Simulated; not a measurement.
**TiB2: point defects**

Base system: a 24-atom supercell of TiB$_{2}$ (space group P6/mmm, No. 191) at its relaxed geometry.

```
TiB2
1.0
    6.03476     0.00000    -3.18507
   -3.01738     5.22626    -3.18507
    0.00000     0.00000     6.37014
Ti B
8 16
Direct
  0.00000   0.00000   0.00000
  0.00000   0.00000   0.50000
  0.00000   0.50000   0.25000
  0.00000   0.50000   0.75000
  0.50000   0.00000   0.25000
  0.50000   0.00000   0.75000
  0.50000   0.50000   0.00000
  0.50000   0.50000   0.50000
  0.16667   0.33333   0.50000
  0.16667   0.33333   0.00000
  0.16667   0.83333   0.75000
  0.16667   0.83333   0.25000
  0.66667   0.33333   0.75000
  0.66667   0.33333   0.25000
  0.66667   0.83333   0.50000
  0.66667   0.83333   0.00000
  0.33333   0.16667   0.50000
  0.33333   0.16667   0.00000
  0.33333   0.66667   0.75000
  0.33333   0.66667   0.25000
  0.83333   0.16667   0.75000
  0.83333   0.16667   0.25000
  0.83333   0.66667   0.50000
  0.83333   0.66667   0.00000
```

One neutral defect a cell, atoms relaxed at fixed cell.

Calculations: PBEsol/PAW, without spin-orbit coupling.

| change | pressure | largest displacement of a host atom from its site in the perfect cell |
|---|---|---|
| perfect supercell | 0.0 GPa | – |
| B vacancy | -0.6 GPa | 0.04 Å |
| Ca on a Ti site | 10.3 GPa | 0.06 Å |
| B put on a Ti site (antisite; this B atom, not counted in the last column, relaxed far off the site within the Ti plane) | -1.0 GPa | 0.13 Å |
| H interstitial (started 1.59 Å from the nearest host atom) | 3.7 GPa | 0.06 Å |
| Tm on a Ti site | 9.8 GPa | 0.05 Å |

For Tm on a Ti site, the 4f electrons are in the valence with no U and neither their state nor other magnetic states were checked, so its pressure can be off. In so small a cell the defect repeats every few ångströms: this is an ordered compound, not a dilute defect. TiB$_{2}$ is a metal, and the k-mesh (6×6×6 for the supercell) was chosen by a rule meant for insulators. Spin-polarised in the final run: Tm on a Ti site; the other runs are not.
